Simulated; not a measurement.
TaAs, response to strain and stress

Take TaAs (space group I4_1md, No. 109; a = 3.4633 Å, c = 11.7326 Å; relaxed with 0.1 eV smearing) as the base. Axes: x, y, z lie along a, b, c of the conventional cell.

Strains are applied to the cell and any free atomic positions relax; under stress the whole cell relaxes.

Computed with PBE, spin-orbit coupling left out.

Candidates:
(a) uniaxial stress, 5 GPa tension along z
(b) uniaxial strain ε_yy = −1.40 %
(c) tensor shear ε_xz = +1.59 %
(d) tensor shear ε_xz = +0.89 %

Notes on the quantities. energy relative to the base: free energy F.

**Question.** Order them by energy relative to the base, lowest first.

**Answer.** (d) tensor shear ε_xz = +0.89 % (+1.6 meV/atom), (b) uniaxial strain ε_yy = −1.40 % (+3.2 meV/atom), (c) tensor shear ε_xz = +1.59 % (+5.2 meV/atom), (a) uniaxial stress, 5 GPa tension along z (+8.5 meV/atom)

Beyond what the load breaks, stability against distortions was not tested. All final runs are without spin polarisation.
